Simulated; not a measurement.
**Point defects in W**

Start from a 12-atom supercell of W in the bcc (W type) structure (space group Im-3m, No. 229; a = 3.184 Å) at its relaxed geometry.

One neutral defect a cell, atoms relaxed at fixed cell.

The values are results of plane-wave PAW DFT at the PBE level (unnamed code 420 eV), spin-orbit coupling left out, not measurements.

| change | largest displacement of a host atom from its site in the perfect cell | pressure |
|---|---|---|
| perfect supercell | – | 0.1 GPa |
| Bi on a W site, symmetric start | 0.08 Å | 10.1 GPa |
| W interstitial (started 1.61 Å from the nearest host atom) | 1.18 Å | 42.5 GPa |
| Li interstitial (started 1.61 Å from the nearest host atom) | 0.36 Å | 16.9 GPa |
| Cr on a W site | … | … |
| B on a W site (B relaxed well off the site's centre) | 0.06 Å | -6.3 GPa |

**Question.** Some entries are withheld; estimate them.

**Answer.** 
- Cr on a W site, largest displacement of a host atom from its site in the perfect cell: 0.02 Å
- Cr on a W site, pressure: -5.6 GPa

Bulk tungsten is non-magnetic. The cell is small, so the values are those of an ordered compound at a high defect concentration; dilute-limit values will differ. Defects with a symmetric start kept the site's symmetry and may sit on a saddle; the others started slightly shaken. Starting moments died away, wholly or in part, for Cr on a W site; another magnetic solution may exist. Spin-polarised in the final run: Cr on a W site; the other runs are not.
